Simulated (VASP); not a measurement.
# Bulk modulus of rock-salt nitrides and carbides of transition metals: LDA against PBE

VASP (plane waves, PAW); cells keep the symmetry of their structure type. Static lattice, from a third-order Birch-Murnaghan fit over five volumes at each level.

Here x stands for PBE B0 and y for LDA B0.

```csv
solid,PBE B0 (GPa),LDA B0 (GPa),cut-off (eV)
YN,159.1,181.4,520
ZrC,221.6,245.8,520
ZrN,248.6,282.2,520
TiC,248.9,279.7,520
HfN,270.1,308.2,520
NbN,307.3,349.8,520
TaC,323.9,?,520
```

Question: Using a straight line, estimate the missing y at x = 323.9 from the other rows, showing the fit.

Answer: With u = x - 243, the rows have u = -83.90, -21.40, 5.60, 5.90, 27.10, 64.30. Means: u -0.40000, y 274.52. About the means, the sum of products is 14254 and the sum of squares of u is 12431; the slope is their ratio. Least squares gives y = 274.98 + 1.14664·u. Residuals (row less fit): 2.62, -4.64, 0.80, -2.05, 2.15, 1.09; standard error 3.12 (degrees of freedom: 4). The slope is 1.15 with a standard error of 0.028. At the withheld row, u = 80.90, so y = 274.98 + 1.14664 × 80.90 = 367.74 GPa. The calculation gives 357.5 GPa, 10.24 GPa below the prediction (5.8 % of the range of y in the table). The row lies outside the fitted rows, so this is an extrapolation. From the scatter of the fitted rows alone, a prediction at this place has a standard error of 4.07 GPa, so the miss is 2.5 times that.

NbN is here the cubic δ form, which competes with hexagonal ones. The rows are a random draw from the solids of this series computed here; series whose standard error about the line passes 12 to 30 % of the range of y, or with no trend, aren't shown in this form.
